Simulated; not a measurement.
Start from TiC in the rock salt structure (space group Fm-3m, No. 225; a = 4.333 Å). Axes: x, y, z lie along the cube axes.

All numbers come from PBE/PAW, without spin-orbit coupling.

Base values:

| Item | Result |
|---|---|
| Shortest interatomic distance | 2.167 Å |

Perturbation: a free-standing slab of 5 layers (10 atoms, 2 a layer) is cut normal to the z axis, with 15 Å of vacuum and the in-plane cell held at bulk.

Task: What does the calculation give for the shortest interatomic distance, change of the spacing d23 from its bulk value of 2.167 Å, excess energy per area of both faces and change of the spacing d12 from its bulk value of 2.167 Å after the change?

Result: The shortest interatomic distance shrinks by 0.086 Å to 2.081 Å; the change of the spacing d23 from its bulk value of 2.167 Å comes out as -0.2 %; the excess energy per area of both faces (slab less bulk energy over the cell's area: twice a surface energy) amounts to 3.3 J/m² (uncertain by up to 0.2 J/m²); the change of the spacing d12 from its bulk value of 2.167 Å comes out as -0.7 %.

Slab and bulk use different k-meshes, which limits the precision of the excess energy. No phonon test of stability was made. The final runs are not spin-polarised.
